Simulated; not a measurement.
Related cells compared by their work function (top / bottom face where they differ).

Cell A: a slab of Cu (fcc, Fm-3m) cut along (111), 30 atoms, hexagonal cell of 5.13 Å (22.8 Å²), symmetry P-3m1 within 0.02 Å, 14.6 Å thick under 16 Å of vacuum, in-plane vectors held at the crystal's; planes from bottom to top: N | Cu4 × 7 | N; added, foreign or displaced atoms, above the top plane and below the bottom plane: two times N bound to 3 Cu at 1.83 Å; spin state with PBE: run without spin, k-point mesh 10×10×1.
```yaml
crystal:
  lattice:
    - [5.13338, 0.00000, 0.00000]
    - [2.56669, 4.44564, 0.00000]
    - [0.00000, 0.00000, 31.06716]
  atoms:
    - { symbol: Cu, position: [0.00578, 0.00578, 0.29645] }
    - { symbol: Cu, position: [0.48845, 0.00578, 0.29645] }
    - { symbol: Cu, position: [0.00578, 0.48845, 0.29645] }
    - { symbol: Cu, position: [0.50000, 0.50000, 0.29989] }
    - { symbol: Cu, position: [0.16667, 0.16667, 0.36416] }
    - { symbol: Cu, position: [0.66722, 0.16556, 0.36569] }
    - { symbol: Cu, position: [0.16556, 0.66722, 0.36569] }
    - { symbol: Cu, position: [0.66722, 0.66722, 0.36569] }
    - { symbol: Cu, position: [0.83435, 0.33282, 0.43243] }
    - { symbol: Cu, position: [0.33282, 0.33282, 0.43243] }
    - { symbol: Cu, position: [0.83333, 0.83333, 0.43284] }
    - { symbol: Cu, position: [0.33282, 0.83435, 0.43243] }
    - { symbol: Cu, position: [0.00000, 0.00000, 0.50000] }
    - { symbol: Cu, position: [0.50000, 0.00000, 0.50000] }
    - { symbol: Cu, position: [0.00000, 0.50000, 0.50000] }
    - { symbol: Cu, position: [0.50000, 0.50000, 0.50000] }
    - { symbol: Cu, position: [0.16667, 0.16667, 0.56716] }
    - { symbol: Cu, position: [0.66718, 0.16565, 0.56757] }
    - { symbol: Cu, position: [0.16565, 0.66718, 0.56757] }
    - { symbol: Cu, position: [0.66718, 0.66718, 0.56757] }
    - { symbol: Cu, position: [0.83444, 0.33278, 0.63431] }
    - { symbol: Cu, position: [0.33278, 0.33278, 0.63431] }
    - { symbol: Cu, position: [0.83333, 0.83333, 0.63584] }
    - { symbol: Cu, position: [0.33278, 0.83444, 0.63431] }
    - { symbol: Cu, position: [0.99422, 0.99422, 0.70355] }
    - { symbol: Cu, position: [0.51155, 0.99422, 0.70355] }
    - { symbol: Cu, position: [0.99422, 0.51155, 0.70355] }
    - { symbol: Cu, position: [0.50000, 0.50000, 0.70011] }
    - { symbol: N, position: [0.16667, 0.16667, 0.73548] }
    - { symbol: N, position: [0.83333, 0.83333, 0.26452] }
```

Cell B: a slab of Cu (fcc, Fm-3m) cut along (111), 16 atoms, oblique cell of 5.13 × 2.57 Å (11.4 Å²), symmetry P2/m within 0.02 Å, 14.7 Å thick under 16 Å of vacuum, in-plane vectors held at the crystal's; planes from bottom to top: N | Cu2 × 7 | N; added, foreign or displaced atoms, above the top plane and below the bottom plane: two times N bound to 3 Cu at 1.82–1.84 Å; spin state with PBE: run without spin, k-point mesh 10×21×1.
```xyz
16
Lattice="5.1334 0.0000 0.0000 1.2833 2.2228 0.0000 0.0000 0.0000 31.0672" Properties=species:S:1:pos:R:3 pbc="T T T"
Cu     0.0939    -0.0560     9.1305
Cu     2.5437     0.0114     9.2726
Cu     1.2807     0.7404    11.3299
Cu     3.8499     0.7389    11.3622
Cu     5.1391     1.4765    13.4352
Cu     2.5681     1.4790    13.4348
Cu     0.0000     0.0000    15.5336
Cu     2.5667     0.0000    15.5336
Cu     1.2776     0.7463    17.6319
Cu     3.8486     0.7438    17.6324
Cu     5.1360     1.4824    19.7372
Cu     2.5668     1.4839    19.7050
Cu    -0.0939     0.0560    21.9367
Cu     2.5896    -0.0114    21.7946
N      1.3347     0.7130    22.8980
N      5.0820     1.5098     8.1692
```

All numbers come from an electronic-structure code, plane waves with PAW, the program's default PAW set, cutoff 420 eV, 500 eV for r2SCAN. The structures are at rest with PBE, within the held lattices; other levels are single points on them. Neutral cells; Fermi-Dirac smearing of at most 0.10 eV in the solids, energies taken to zero width. The lattices are those relaxed with PBE, so at other levels the solids can be strained, which adds to the spread. Larger cells are relaxed from a start prepared with the learned potential CHGNet till forces fall under 0.03 eV/Å, which some starts already meet. No structure search was made; lower ones may exist. No Hubbard U is applied. No correction for cell size. A dispersion term ran beside these levels; it doesn't touch the electrons. Vacuum level less Fermi level; the slabs are metallic.

Question: Give the work function (top / bottom face where they differ) (eV) at the level PBE, cell by cell.

Answer: 
```json
[
 {"cell": "A", "PBE": "5.79"},
 {"cell": "B", "PBE": "6.60"}
]
```

With PBE the top face's value of B exceeds that of A by 0.81 eV.

Question: How do the other levels compare?

Answer: 
| system | r2SCAN |
|---|---|
| A | 5.91 |
| B | 6.79 |

With r2SCAN the top face's value of B exceeds that of A by 0.88 eV.
